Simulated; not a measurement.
Data:

End structure of the (11-21) surface of MoP in its 1x1 cell (cut with top plane Mo, bottom plane Mo), outermost plane spacing 0.72 Å in the ideal cut (one of several cuts of this face), with 1 Mo a cell over the bulk's ratio:

```yaml
crystal:
  lattice:
    - [4.55047, 0.00000, 0.00000]
    - [1.08523, 4.41917, 0.00000]
    - [0.00000, 0.00000, 26.50000]
  atoms:
    - { symbol: Mo, position: [0.66456, 0.58983, 0.32543] }
    - { symbol: P, position: [0.76423, 0.06719, 0.32300] }
    - { symbol: Mo, position: [0.20634, 0.21683, 0.36549] }
    - { symbol: P, position: [0.31932, 0.68844, 0.39056] }
    - { symbol: Mo, position: [0.79179, 0.81472, 0.41734] }
    - { symbol: P, position: [0.93353, 0.28195, 0.44491] }
    - { symbol: Mo, position: [0.40100, 0.41608, 0.47248] }
    - { symbol: P, position: [0.53877, 0.88354, 0.50000] }
    - { symbol: Mo, position: [0.00623, 0.02131, 0.52752] }
    - { symbol: P, position: [0.14036, 0.48878, 0.55509] }
    - { symbol: Mo, position: [0.60759, 0.63052, 0.58266] }
    - { symbol: P, position: [0.73387, 0.10299, 0.60944] }
    - { symbol: Mo, position: [0.20548, 0.21597, 0.63451] }
    - { symbol: P, position: [0.35512, 0.65808, 0.67700] }
    - { symbol: Mo, position: [0.83248, 0.75775, 0.67457] }
```

Model: 15-atom slab, Mo8P7, 10.1 Å thick at the start (thin: gaps and levels are the slab's own), 9x9x1 mesh, Fermi-Dirac 0.1 eV, dipole correction, all atoms relaxed; start symmetry kept, larger cells not searched; no spin, no spin-orbit, no U.

Question: What is the computed work function of the top face (PBE run with an electronic-structure code)?

Answer: 4.12 eV
